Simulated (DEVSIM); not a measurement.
# Schottky contact on n-type InP

Device: Schottky contact on n-type InP, at 300 K.

| layer (left to right) | material | thickness (μm) | Nd (cm⁻³) | τn (s) | τp (s) |
|---|---|---|---|---|---|
| 1 | InP | 1.80 | 1.1e17 | 9.7e-8 | 9.7e-8 |

Left contact: Schottky, work function 4.93 eV, emission velocity 8.5e6 cm/s. Right contact: ohmic. Voltage is applied to the left contact. Recombination: SRH at mid-gap, Auger. Mobility is constant in doping.

This is a model device: material constants are rounded textbook-type values typed into the input, and sizes, dopings and lifetimes were drawn at random. Values at 300 K.

```
parameter         InP
-------------  ------
gap (eV)        1.344
affinity (eV)    4.38
permittivity     12.5
Nc (cm⁻³)      5.7e17
Nv (cm⁻³)      1.1e19
μn (cm²/Vs)      5200
μp (cm²/Vs)       170
Cn (cm⁶/s)      9e-31
Cp (cm⁶/s)      9e-31
```

Model (solved in DEVSIM): 1D drift-diffusion, Boltzmann statistics, complete ionisation; no tunnelling, impact ionisation, image-force lowering or self-heating. Metal contacts follow the ideal Schottky-Mott rule: no Fermi-level pinning, no interface dipoles.

```json
{
 "potential_step_across_the_device_at_zero_bias": "0.507 V",
 "largest_field_in_the_device_at_zero_bias": "120000 V/cm",
 "Dark forward voltage at 1 A/cm²": "0.200 V",
 "Dark forward voltage at 100 A/cm²": "0.319 V"
}
```

Dark reverse current:

```json
[
 {"V (V)": "-0.20", "J (A/cm²)": "-0.00044"},
 {"V (V)": "-0.50", "J (A/cm²)": "-0.00044"},
 {"V (V)": "-1.00", "J (A/cm²)": "-0.00044"},
 {"V (V)": "-1.50", "J (A/cm²)": "-0.00044"},
 {"V (V)": "-2.00", "J (A/cm²)": "-0.00044"},
 {"V (V)": "-3.00", "J (A/cm²)": "-0.00044"}
]
```

Dark forward current:

(V (V), J (A/cm²)): (0.05, 0.0026); (0.10, 0.021); (0.15, 0.15); (0.20, 1.0); (0.25, 6.9); (0.30, 48); (0.35, 320); (0.40, 2000); (0.45, 8300)
